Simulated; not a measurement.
The (111) surface of rock-salt PbTe in its 1x1 cell (cut with top plane Pb, bottom plane Pb), relaxed from an ideal cut (the real face may reconstruct), outermost plane spacing 1.90 Å in the ideal cut (one of several cuts of this face), with 1 Pb a cell over the bulk's ratio

Level of theory: PBE (plane waves to 420 eV, PAW).

Model: 7-atom slab, Pb4Te3, 11.4 Å thick at the start, 6x6x1 mesh, Fermi-Dirac 0.025 eV, dipole correction, all atoms relaxed; symmetry of the start imposed; no spin (no spin-polarised run to compare, though such a face may carry moments), no spin-orbit, no U. The slab shows no gap over 0.04 eV on its mesh.

| Property | Result |
|---|---|
| work function of the top face | 3.20 eV |
| ionisation potential (bulk valence edge below the top vacuum level) | 4.37 eV |
| energy released by relaxation | 0.15 eV |
| cost | about 100 core-seconds (a rough figure) |
